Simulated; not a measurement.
## A computed series for PbTe: point defects

Base system: an 8-atom supercell of PbTe in the rock salt structure (space group Fm-3m, No. 225; a = 6.5342 Å) at its relaxed geometry.

One neutral defect a cell, atoms relaxed at fixed cell.

All numbers come from r2SCAN, PAW, 500 eV (spin-orbit coupling left out).

```json
[
 {"case": "perfect supercell", "pressure": "0.0 GPa", "largest displacement of a host atom from its site in the perfect cell": "–"},
 {"case": "Fe on a Te site, symmetric start", "pressure": "-2.2 GPa", "largest displacement of a host atom from its site in the perfect cell": "0.00 Å"},
 {"case": "Te on a Pb site (antisite)", "pressure": "-0.4 GPa", "largest displacement of a host atom from its site in the perfect cell": "0.03 Å"},
 {"case": "Pb on a Te site (antisite), symmetric start", "pressure": "-0.5 GPa", "largest displacement of a host atom from its site in the perfect cell": "0.00 Å"},
 {"case": "Li interstitial (started 2.55 Å from the nearest host atom)", "pressure": "2.3 GPa", "largest displacement of a host atom from its site in the perfect cell": "0.27 Å"}
]
```

Other magnetic orders, which the real material may have, were not ruled out. In so small a cell the defect repeats every few ångströms: this is an ordered compound, not a dilute defect. The mesh was chosen for an insulator and is coarse for gapless cases, such as Pb on a Te site. Defects with a symmetric start kept the site's symmetry, which in this 8-atom cell holds every atom in place: their displacements of 0.00 Å are forced, not a sign that the host wouldn't relax, and they may sit on a saddle. The others started slightly shaken. Seeded moments were not kept for Pb on a Te site (antisite) and Li interstitial (started 2.55 Å from the nearest host atom).
